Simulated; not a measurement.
# A computed series for Sb: response to strain

Base system: Sb (space group R-3m, No. 166; a = 4.266 Å, c = 10.698 Å (hexagonal axes); relaxed with 0.1 eV smearing). Axes: x lies along a and z along c of the hexagonal cell.

Strains are applied to the cell and any free atomic positions relax, except under the small ε_xy shear, where the atoms kept their unstrained fractional coordinates (forces up to 0.003 eV/Å remain), so its shortest distance is that of an unrelaxed structure; under biaxial strain the out-of-plane vector relaxes too.

All numbers come from PBEsol-D3(BJ), no spin-orbit coupling.

Notes on the quantities. pressure: mean of the normal stresses, compression positive; energy relative to the base: free energy F.

```tsv
case	pressure	shortest interatomic distance	energy relative to the base	space group
base	0.0 GPa	2.916 Å	0 meV/atom	R-3m (No. 166)
biaxial strain +1.04 %, plane normal [001], relaxed out of plane	-0.6 GPa	2.926 Å	+1.7 meV/atom	R-3m (No. 166)
uniaxial strain ε_yy = +2.14 %	-1.2 GPa	2.921 Å	+4.0 meV/atom	C2/m (No. 12)
tensor shear ε_xz = +2.05 %	0.2 GPa	2.905 Å	+7.7 meV/atom	P-1 (No. 2)
tensor shear ε_xy = +0.23 %	0.0 GPa	2.911 Å	+0.1 meV/atom	P-1 (No. 2)
```

Stability against distortions was not tested.
